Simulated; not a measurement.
Ti2N (P4_2/mnm), the program with PBEsol, DFPT electron-phonon coupling, linearised Boltzmann equation: phonon-limited resistivity 12.1 μΩ·cm at 300 K along z (a = (4.90, 0.00, 0.00) Å; b = (0.00, 4.90, 0.00) Å; c = (0.00, 0.00, 3.00) Å), current-weighted mean free path 6.5 nm.

Estimate the resistivity of a 80 nm square wire with diffuse walls from ρ ≈ ρ₀(1 + 3ℓ/4d).

1 + 0.75 × 6.5/80 = 1.06, so ρ ≈ 12.8 μΩ·cm and a line 1 μm long has 20.1 Ω. The formula is the free-electron limit for d well above ℓ; grain boundaries add to it.

What is the classical skin depth at 10 GHz (nonmagnetic, μ₀ = 1.257×10⁻⁶ H/m)?

δ = √(ρ/(π f μ₀)) = 1750 nm.

A metal at this level (no band gap). Only scattering by harmonic phonons is included (no impurities, grain boundaries, electron-electron scattering or thermal expansion). Spin-orbit coupling is left out. Halving the electron mesh (20x20x28) moves the resistivity by up to 8 % at 300 K, the mean free path by up to 6 %. Smearing 0.20 eV; phonons on a 3x3x5 q mesh, which this run doesn't test.

Formula and space group known from diffraction (Crystallography Open Database), not checked to be the room-temperature form: Ti2N (P4_2/mnm).
